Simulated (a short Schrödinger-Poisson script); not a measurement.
**Symmetric double-gate stack, ZrO2 on p-type Si(110)**

Structure: symmetric double-gate stack, ZrO2 on p-type Si(110), at 300 K.

```tsv
layer	material	thickness (nm)	Na (cm⁻³)
1	ZrO2	5.4	-
2	Si	20	1e15
3	ZrO2	5.4	-
```

Constants are typed, rounded textbook-type inputs, not results; the design itself was drawn at random and stands for no fabricated device. ZrO2: permittivity 25, conduction-band edge (eV) 1.45, gap (eV) 5.7, electron mass (mₑ) 0.3. Si: permittivity 11.7, conduction-band edge (eV) 0, gap (eV) 1.124, Nv at 300 K (cm⁻³) 3.1e19.

Channel valleys (confinement mass, in-plane density-of-states mass, number): Δ4 0.315, 0.324, 4; Δ2 0.19, 0.417, 2. At the gates, both at one voltage, the conduction-band edge of layer 1 lies 1.63 eV − eVg above the Fermi level of the channel. Gaps are held at their typed values at every temperature. Mesh 0.03 nm at interfaces.

Solved with a short Schrödinger-Poisson script written for these runs: 1D Poisson equation in equilibrium, electrons quantum, Hartree (BenDaniel-Duke, 12 states a valley, the channel's in-plane mass for all, wave functions ending at the dielectric), parabolic valleys, classical holes, full ionisation, no traps, pinning or gate leakage.

| Vg (V) | electrons (cm⁻²) | C (μF/cm²) | Δ4 E0 (meV) | Δ4 E1 (meV) | Δ2 E0 (meV) | Δ2 E1 (meV) |
|---|---|---|---|---|---|---|
| -0.1 | 8.51e8 | 0.00537 | 283.1 | 292.1 | 285.1 | 299.9 |
| 0 | 3.76e10 | 0.220 | 185.3 | 194.0 | 187.3 | 201.8 |
| 0.1 | 5.90e11 | 1.72 | 115.9 | 121.2 | 118.2 | 129.3 |
| 0.2 | 2.07e12 | 2.92 | 83.8 | 85.1 | 89.4 | 95.1 |
| 0.3 | 4.14e12 | 3.67 | 63.1 | 63.4 | 74.0 | 76.6 |
| 0.4 | 6.59e12 | 4.16 | 48.1 | 48.2 | 63.6 | 65.0 |
| 0.5 | 9.30e12 | 4.50 | 36.5 | 36.5 | 56.0 | 56.8 |
| 0.6 | 1.22e13 | 4.76 | 27.1 | 27.1 | 50.1 | 50.7 |
| 0.7 | 1.52e13 | 4.95 | 19.1 | 19.2 | 45.5 | 45.8 |
| 0.8 | 1.84e13 | 5.10 | 12.2 | 12.2 | 41.6 | 41.8 |
| 0.9 | 2.16e13 | 5.23 | 6.0 | 6.0 | 38.3 | 38.5 |

Subbands count from the Fermi level. The capacitance is that of both gates.
